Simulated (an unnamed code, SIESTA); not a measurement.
## LaCO (C2/m, 6 atoms in the cell) computed with different codes at matched settings

Self-consistent single point.

```
CELL_PARAMETERS angstrom
      3.54557    -2.00557     0.00000
      3.54557     2.00557     0.00000
     -0.68026     0.00000     7.33580
ATOMIC_POSITIONS crystal
  La 0.31643 0.31643 0.29245
  La 0.68357 0.68357 0.70755
  C  0.03925 0.03925 0.92668
  C  0.96075 0.96075 0.07332
  O  0.65265 0.65265 0.37930
  O  0.34735 0.34735 0.62070
```

Shared settings, as the unnamed code writes them: kpoints.mp_grid.grid = 7 7 4; magnetization.spin_orbit = true; scf.occupations.method = fermi_dirac; scf.occupations.width = 0.05 eV. Potentials and cutoffs stand in the table.

| code | model | pressure (GPa) | largest force (eV/Å) | gap on the mesh (eV) | cutoff |
|---|---|---|---|---|---|
| SIESTA | GGA PBEsol with spin-orbit coupling, numerical atomic orbitals DZP, PseudoDojo PBEsol fully relativistic norm-conserving potentials (rewritten from UPF to PSML) | – | 2.260 | 3.095 | grid 300 Ry |
| unnamed code | PBEsol with spin-orbit coupling, PAW files made with PBE | -3.66 | 0.184 | 2.945 | default |

Size of the force on each atom (eV/Å): Sizes of forces hide their directions.

| code | La1 | La2 | C3 | C4 | O5 | O6 |
|---|---|---|---|---|---|---|
| SIESTA | 0.142 | 0.142 | 2.260 | 2.260 | 0.019 | 0.019 |
| unnamed code | 0.184 | 0.184 | 0.057 | 0.057 | 0.033 | 0.033 |

A dash marks a value that a program does not give, or that is left out as unsure.

Gaps are read on the mesh.

The spread over the programs that give each value: largest force within 2.076 eV/Å; gap on the mesh within 0.150 eV.

SIESTA uses small atom-centred bases, whose incompleteness enters pressures, forces and empty levels differently from a plane-wave cutoff.

The starting cell comes from a database of computed structures (which also holds hypothetical and non-ambient phases and stackings), without a prior relaxation at this level.

Keys are those of the unnamed code.
